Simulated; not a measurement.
A calculation on 1T (CdI2-type) PtTe2 returned lattice constant a 4.038 Å, lattice parameter c 5.366 Å, equilibrium volume per atom 25.26 Å³/atom.

For reference: lattice constant a 4.026 Å (measured, temperature not stated, not corrected to a static lattice; as tabulated in Pelayo et al. (2023), arXiv:2312.15371); lattice parameter c 5.221 Å (measured, temperature not stated, not corrected to a static lattice; as tabulated in Pelayo et al. (2023), arXiv:2312.15371).

Which level of theory produced these numbers?
A. PBE-D4
B. PBE0-D4
C. HSE06-D3(BJ)
D. HSE06

D, HSE06

The others give: PBE0-D4 4.013 Å, 5.086 Å, 23.64 Å³/atom; HSE06-D3(BJ) 4.002 Å, 4.984 Å, 23.04 Å³/atom; PBE-D4 4.054 Å, 5.092 Å, 24.15 Å³/atom.

Unless a cell is named, each level is at its own relaxed cell (HSE06 25.26, HSE06-D3(BJ) 23.04, PBE-D4 24.15, PBE0-D4 23.64 Å³/atom).

Caveats: exact exchange on metals is sensitive to the k mesh and can open a false gap (PBE0-D4, HSE06-D3(BJ), HSE06); the cell comes from a level without a dispersion term, which matters for the spacing of layers, chains or molecules (HSE06); the run warned that the count of filled bands differs between k points (PBE0-D4, HSE06-D3(BJ), HSE06). The program's density-functional and Hartree–Fock values are scalar-relativistic unless marked +SOC, with PAW data made under PBE.
